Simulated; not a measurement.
**Response to strain in BeSe**

Take BeSe in the zinc blende structure (space group F-43m, No. 216; a = 5.1289 Å) as the base. Axes: x, y, z lie along the cube axes.

Strains are applied to the cell and any free atomic positions relax.

Method: Kohn–Sham DFT with the PBEsol functional, run with PAW and 420 eV plane waves, no spin-orbit coupling.

Candidates:
(a) tensor shear ε_xy = +1.71 %
(b) tensor shear ε_xy = +2.00 %
(c) tensor shear ε_xy = +1.43 %
(d) tensor shear ε_xy = +1.14 %
(e) tensor shear ε_xy = +0.57 %

Notes on the quantities. energy relative to the base: free energy F.

Question: Order them by energy relative to the base, lowest first.

Answer: (e) tensor shear ε_xy = +0.57 % (+0.5 meV/atom), (d) tensor shear ε_xy = +1.14 % (+1.8 meV/atom), (c) tensor shear ε_xy = +1.43 % (+2.9 meV/atom), (a) tensor shear ε_xy = +1.71 % (+4.1 meV/atom), (b) tensor shear ε_xy = +2.00 % (+5.7 meV/atom)

No phonon test of stability was made.
